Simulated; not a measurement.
## CdI₂ (P6₃mc, No. 186, 6 atoms in the cell; start mp-28248; a measured phase of this formula has another space group)

The numbers are results of HSE06 (plane waves, PAW), not measurements.

Numerical settings: plane-wave cutoff 500 eV, 6×6×2 k mesh (along the axes of the cell as run), gaussian smearing 0.02 eV, scalar-relativistic PAW data made under PBE.

Cell (relaxed with PBEsol):

CdI₂ is modelled in the hexagonal space group P6₃mc (No. 186), Pearson symbol hP6. Conventional cell: a = b = 4.221 Å, c = 13.938 Å, α = β = 90.00°, γ = 120.00°. Cd on 2b is coordinated by 6 I at 2.973 Å (octahedral). I1 on 2a is coordinated by 3 Cd at 2.974 Å (trigonal pyramidal). I2 on 2b has 3 Cd at 2.973 Å (trigonal pyramidal). (Neighbours: up to the widest gap in distance over summed covalent radii, below 1.35, at either atom; cation-cation and far metal-metal contacts left out.)

```yaml
band_gap: 3.23 eV (on the SCF k mesh)
```

Note: cell and atoms aren't relaxed at this level (largest force component 0.09 eV/Å, pressure 1.5 GPa); the cell has widely spaced layers and the level no dispersion term, so their spacing and the moduli can rest on weak binding.

Spin–orbit coupling is not included; with these elements it can move the gap by several tenths of an eV or more.

Computed values are for the static lattice.

A start named mp-… is a Materials Project structure, which need not be a measured phase.
